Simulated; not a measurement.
Consider Sb2Te3 in the Bi2Te3 type structure (space group R-3m, No. 166; a = 4.2105 Å, c = 29.1897 Å (hexagonal axes)).

Modification: a free-standing slab of 1 layer (5 atoms, 5 a layer) is cut normal to the stacking axis, with 15 Å of vacuum and the in-plane cell relaxed.

Levels (PAW): PBEsol-D3(BJ) (420 eV, no SOC); r2SCAN (500 eV, no spin-orbit coupling); HSE06 (420 eV, no SOC).

One geometry, relaxed with PBEsol-D3(BJ), under each level:

```csv
level,band gap,lowest conduction level above the VBM at special points
PBEsol-D3(BJ),0.74 eV,Γ 0.74 eV; M 1.02 eV; K 1.32 eV
r2SCAN,0.92 eV,Γ 1.01 eV; M 1.17 eV; K 1.46 eV
HSE06,___,___
```

Question: Give the withheld HSE06 results.

Answer: 
- HSE06, band gap: 1.14 eV
- HSE06, lowest conduction level above the VBM at special points: Γ 1.14 eV; M 1.35 eV; K 1.67 eV

Single points use the geometry relaxed with PBEsol-D3(BJ). HSE06 was sampled on its mesh, a few special points and the semilocal edge points, so its gap is an upper bound. Spin-orbit coupling, missing from the scalar runs, can matter with Sb and Te. Whether these cells are dynamically stable was not tested. All final runs are without spin polarisation. Labels are those of the standard path for the cell's own space group.
